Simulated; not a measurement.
# Predicting one run from its neighbours: the energy of slabs against their depth, a (110) slab of CsBr (cut from a parent of space group no. 221; 6 atoms in the cell)

```yaml
crystal:
  lattice:
    - [4.26855, 0.00000, 0.00000]
    - [0.00000, 6.03664, 0.00000]
    - [0.00000, 0.00000, 20.03659]
  atoms:
    - { symbol: Cs, position: [0.00000, 0.50000, 0.34936] }
    - { symbol: Br, position: [0.50000, 0.00000, 0.34936] }
    - { symbol: Cs, position: [0.00000, 0.00000, 0.50000] }
    - { symbol: Br, position: [0.50000, 0.50000, 0.50000] }
    - { symbol: Cs, position: [0.00000, 0.50000, 0.65064] }
    - { symbol: Br, position: [0.50000, 0.00000, 0.65064] }
```
(The smallest cell of the table.)

Computed with PBE (plane waves, PAW).

Base settings: basis.ecutwfc = 420 eV; kpoints.mp_grid.grid = 3 2 1; hamiltonian.xc = pbe; hamiltonian.pseudopotentials = {kind: paw} (the program's default PAW files); scf.occupations.method = fermi_dirac; scf.occupations.width = 0.02 eV.

The starting cell has typed, rounded lattice constants, without a prior relaxation at this level. The slab is cut from that crystal, and its faces are unrelaxed. Its lattice was rescaled by up to half a per cent. Spin polarisation is off, though cut faces can carry moments; a gap of a slab can lie between surface states.

Deep slabs follow E = 2Aγ + N·e, so a straight line through E against N gives the surface energy without a separate bulk run; a round N·e is taken off to keep the numbers short. The area A is 25.768 Å².

```
atoms N  E − N·(-4228.706 eV) (eV)
-------  -------------------------
6                           0.2366
8                           0.1951
10                          0.1560
12                               ?
16                          0.0377
18                         -0.0018
```

Problem. Fit the line to the 5 rows given and predict the withheld one.

Solution. Means: x̄ = 11.600, ȳ = 0.12472. Σ(x − x̄)(y − ȳ) = -2.123 and Σ(x − x̄)² = 107.2, so b = -0.01980 and a = ȳ − b·x̄ = 0.35440; γ = a/2A = 0.110 J/m² (unrelaxed) and e = -4228.7258 eV per atom. The largest residual of the fitted rows is 0.0010. At x = 12 the line gives 0.1168 eV. The run gave 0.1165 eV, a miss of 0.0003 eV. The table is a window of a longer ladder. The rows were chosen because the form fits them, the withheld one included, so this shows the method and is no test of the form.

Left out of this page: 2 runs of the series outside the window shown, repeating another row's setting, or not comparable.

Keys are those of the program.
